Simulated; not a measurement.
A junction of SrO and LiCl (rock salt type) with the (001) plane, the lattice of LiCl, plain interfaces has a valence offset of -0.01 eV and a conduction offset of +2.87 eV (LiCl less SrO; cell of 6/6 layers).

Plane-wave PAW runs of the program at 420 eV without spin–orbit coupling: superlattices relaxed at PBE give the line-up of the potential, and HSE06 the edges of the strained bulks, on coarser meshes and at the points of PBE's edges. Conduction edges are the lowest valleys, and lattices are PBE's, which mostly lie over measured ones. Materials are held in the type named, stable or not, and perovskites are cubic and untilted by symmetry.

The pair is picked from cases where an offset moves by 0.05 eV or more; larger jumps than 0.2 eV per 1 % of strain, or 0.6 eV, are left out as doubtful line-ups.

Problem. How do they change on going to the lattice of SrO, all else kept?

Solution. The valence offset stays within 0.05 eV, at -0.03 eV, and the conduction offset moves by -0.12 eV to +2.75 eV.
